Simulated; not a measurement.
Worked example: relaxation of the atoms of LaCuO₂ (R-3m, lowered to R3m at the start by moving the La atom; 4 atoms in the cell).

Method of the run: LDA (PW92), default PAW files made with PBE (plane waves).

The change in words: one atom moved by 0.15 angstrom; relax: default → atoms; relax.f_tol: default → 0.2 eV/Å. Reference geometry:
```
CELL_PARAMETERS angstrom
      1.92851     1.11343     5.65017
     -1.92851     1.11343     5.65017
      0.00000    -2.22686     5.65017
ATOMIC_POSITIONS crystal
  La 0.50000 0.50000 0.50000
  Cu 0.00000 0.00000 0.00000
  O  0.10640 0.10640 0.10640
  O  0.89360 0.89360 0.89360
```

Reference input (self-consistent single point, DFT, LDA (PW92), plane waves, default PAW files made with PBE): basis.ecutwfc = 420 eV; kpoints.mp_grid.grid = 8 8 8; hamiltonian.xc = lda; hamiltonian.pseudopotentials = {kind: paw} (the program's default PAW files); scf.occupations.method = fixed. This run's input differs from it in these lines:

```diff
@@ -6,3 +6,3 @@
   atoms:
-    - { symbol: La, position: [0.500000, 0.500000, 0.500000] }
+    - { symbol: La, position: [0.508849, 0.508849, 0.508849] }
     - { symbol: Cu, position: [0.000000, 0.000000, 0.000000] }
@@ -19,2 +19,4 @@
   occupations: { method: fixed }
+relax:
+  f_tol: 0.2
 output:
```

Log, with long lists cut:

```
   [... SCF lines of the steps left out ...]
relax step   1: F+E_penalty+E_count = -13746.42123030 eV  Δ(F+E_penalty+E_count) = +0.000e0 eV  max|allowed force component| = 1.116e0 eV/Å  Δτ_max = 0.0000 Å  (7 SCF iters, dr2 threshold 1.00e-4 eV, accepted)
relax step   2: F+E_penalty+E_count = -13746.46465267 eV  Δ(F+E_penalty+E_count) = -4.342e-2 eV  max|allowed force component| = 7.866e-1 eV/Å  Δτ_max = 0.1912 Å  (8 SCF iters, dr2 threshold 7.79e-5 eV, accepted)
relax step   3: F+E_penalty+E_count = -13746.50545319 eV  Δ(F+E_penalty+E_count) = -4.080e-2 eV  max|allowed force component| = 2.428e-1 eV/Å  Δτ_max = 0.0777 Å  (9 SCF iters, accepted)
relax step   4: F+E_penalty+E_count = -13746.50767053 eV  Δ(F+E_penalty+E_count) = -2.217e-3 eV  max|allowed force component| = 6.919e-3 eV/Å  Δτ_max = 0.0106 Å  (6 SCF iters, accepted)
the relaxation is at rest under the 6 symmetry operations that the run kept from its start: a minimum is not shown …
Free energy (F): -13746.507671 eV
Internal energy: -13746.507671 eV  (E = F + TS)
E sigma→0 (E₀):  -13746.507671 eV
Fermi energy:    7.584304 eV
--- Forces (eV/Å), atoms counted from 1 ---
  atom   1  La     0.00000000    -0.00000000     0.00045107
  atom   2  Cu     0.00000000    -0.00000000     0.00034443
  atom   3  O     -0.00000000     0.00000000    -0.00690671
  atom   4  O     -0.00000000    -0.00000000     0.00615946
--- Stress (GPa, compression-positive) ---
       -5.370660       0.000000       0.000000
        0.000000      -5.370660       0.000000
   [... lines left out ...]
  atoms:
    - { symbol: La, position: [0.5022098576708038, 0.5022098576708038, 0.502209857670804] }
    - { symbol: Cu, position: [0.0022122619170453863, 0.0022122619170453863, 0.0022122619170453846] }
    - { symbol: O, position: [0.10802314247026934, 0.10802314247026934, 0.10802314247026933] }
    - { symbol: O, position: [0.8964037379418813, 0.8964037379418813, 0.8964037379418814] }
```

The run converged. 

Summary of the result:
```
Quantity                                                  Result
------------------------------------------------  --------------
Free energy E − TS (on the zero of these files)   -13746.5077 eV
Top of the valence band (on the code's own zero)         7.58 eV
Gap on the k-point mesh                                  2.45 eV
Pressure                                               -5.98 GPa
Largest force (vector length)                         0.007 eV/Å
Relaxation steps                                               4
```

The starting cell comes from a database of computed structures (which also holds hypothetical and non-ambient phases and stackings), without a prior relaxation at this level. Its lattice was rescaled by up to half a per cent. For this run, on top of that: one atom moved by 0.15 angstrom. The relaxation keeps the symmetry of its start, so its end need not be a minimum. The program's pressure includes its estimate of the finite-basis (Pulay) stress.

Cost on one core of a shared machine: roughly 80 s.

Keys are those of the program.
